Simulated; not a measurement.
Band offset of InP/Al0.875In0.125As (001) on InP by the potential line-up, from a (001) superlattice of 6 double layers of InP and 6 of Al0.875In0.125As (both in the zinc blende type), in-plane lattice that of InP; the cell holds In27P24Al21As24 (the alloy is one fixed pattern in a 16-atom cell, repeated, and so ordered). Offsets are the edge of Al0.875In0.125As less that of InP.

Methods: PBE (plane waves to 420 eV, PAW); HSE06 (plane waves to 420 eV, PAW). Geometries and values that name no level are of the first. No spin–orbit coupling; PBE gaps are too small against experiment. Its k-point mesh 3×3×1, Fermi–Dirac width 0.01 eV. HSE06 ran on meshes of its own (5×5×4, 2×2×3); its edges and gaps are taken over the mesh and over extra points off it, mostly where PBE has its edges.

| quantity (eV) | InP | Al0.875In0.125As |
|---|---|---|
| valence edge over the bulk's mean potential (HSE06) | 2.807 | 0.753 |
| conduction edge over the same (HSE06) | 3.991 | 2.583 |

In the superlattice the mean electrostatic potential energy in Al0.875In0.125As lies +2.101 eV against that in InP (PBE).

Question: Work out the offsets.

Answer: Valence: 0.753 − (2.807) + (+2.101) = +0.047 eV. Conduction: 2.583 − (3.991) + (+2.101) = +0.693 eV.
